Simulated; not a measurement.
Start from Zr in the hcp (Mg type) structure (space group P6_3/mmc, No. 194; a = 3.231 Å, c = 5.173 Å). Axes: x lies along a and z along c of the hexagonal cell.

Level of theory: PBE (PAW, spin-orbit coupling left out).

Strains are applied to the cell and any free atomic positions relax; under biaxial strain the out-of-plane vector relaxes too.

One change was made to it. Results:

The volume per atom rises by 0.16 Å³, from 23.39 Å³ to 23.55 Å³; the pressure (mean of the normal stresses, compression positive) goes from zero to -0.6 GPa; the band gap is still zero.

Task: What was done to the base?
A. uniaxial strain ε_xx = −4.08 %
B. strain tensor (xx, yy, zz, yz, xz, xy) = (−1.49, −0.25, −1.99, +0.08, +0.11, +0.56) %
C. biaxial strain +3.09 %, plane normal [001], relaxed out of plane
D. biaxial strain +1.74 %, plane normal [001], relaxed out of plane
E. biaxial strain +0.56 %, plane normal [001], relaxed out of plane

Result: E, biaxial strain +0.56 %, plane normal [001], relaxed out of plane. For comparison, the pressure in the other runs: strain tensor (xx, yy, zz, yz, xz, xy) = (−1.49, −0.25, −1.99, +0.08, +0.11, +0.56) % gives 3.8 GPa; uniaxial strain ε_xx = −4.08 % gives 4.0 GPa; biaxial strain +3.09 %, plane normal [001], relaxed out of plane gives -3.0 GPa; biaxial strain +1.74 %, plane normal [001], relaxed out of plane gives -1.8 GPa.

Without a gap, meshes like the base's 17×17×9 leave anisotropic stresses uncertain by several tenths of a GPa, and small strain energies with them. No phonon test of stability was made. All final runs are without spin polarisation.
